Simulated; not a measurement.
```yaml
crystal:
  lattice:
    - [4.05397, 0.00000, 0.00000]
    - [0.00000, 4.05397, 0.00000]
    - [0.00000, 0.00000, 36.31193]
  atoms:
    - { symbol: Zn, position: [0.00000, 0.00000, 0.00166] }
    - { symbol: S, position: [0.50000, 0.00000, 0.03688] }
    - { symbol: Zn, position: [0.50000, 0.50000, 0.07204] }
    - { symbol: S, position: [0.00000, 0.50000, 0.10711] }
    - { symbol: Zn, position: [0.00000, 0.00000, 0.14219] }
    - { symbol: S, position: [0.50000, 0.00000, 0.17728] }
    - { symbol: Zn, position: [0.50000, 0.50000, 0.21237] }
    - { symbol: S, position: [0.00000, 0.50000, 0.24745] }
    - { symbol: Zn, position: [0.00000, 0.00000, 0.28254] }
    - { symbol: S, position: [0.50000, 0.00000, 0.31763] }
    - { symbol: Zn, position: [0.50000, 0.50000, 0.35272] }
    - { symbol: S, position: [0.00000, 0.50000, 0.38781] }
    - { symbol: Zn, position: [0.00000, 0.00000, 0.42290] }
    - { symbol: S, position: [0.50000, 0.00000, 0.45798] }
    - { symbol: Zn, position: [0.50000, 0.50000, 0.49307] }
    - { symbol: S, position: [0.00000, 0.50000, 0.52816] }
    - { symbol: Zn, position: [0.00000, 0.00000, 0.56325] }
    - { symbol: S, position: [0.50000, 0.00000, 0.59834] }
    - { symbol: Zn, position: [0.50000, 0.50000, 0.63342] }
    - { symbol: S, position: [0.00000, 0.50000, 0.66851] }
    - { symbol: Zn, position: [0.00000, 0.00000, 0.70360] }
    - { symbol: S, position: [0.50000, 0.00000, 0.73868] }
    - { symbol: Zn, position: [0.50000, 0.50000, 0.77375] }
    - { symbol: S, position: [0.00000, 0.50000, 0.80891] }
    - { symbol: Zn, position: [0.00000, 0.00000, 0.84413] }
    - { symbol: Se, position: [0.50000, 0.00000, 0.88352] }
    - { symbol: Zn, position: [0.50000, 0.50000, 0.92290] }
    - { symbol: Se, position: [0.00000, 0.50000, 0.96227] }
```

Method: PBE (plane waves to 420 eV, PAW). No spin–orbit coupling; PBE gaps are too small against experiment. Its k-point mesh 6×6×1, Fermi–Dirac width 0.01 eV.

This cell holds two materials in layers. Name them, and give its gap.

A (001) superlattice of 12 double layers of ZnS and 2 of ZnSe (both in the zinc blende type), in-plane lattice that of ZnSe; the cell holds Zn14S12Se2.
The strain of bulk ZnS held on this lattice, in plane and along the normal is +5.32 %, then -6.40 %. The PBE gap of the superlattice over the mesh and listed points off it is 1.53 eV.
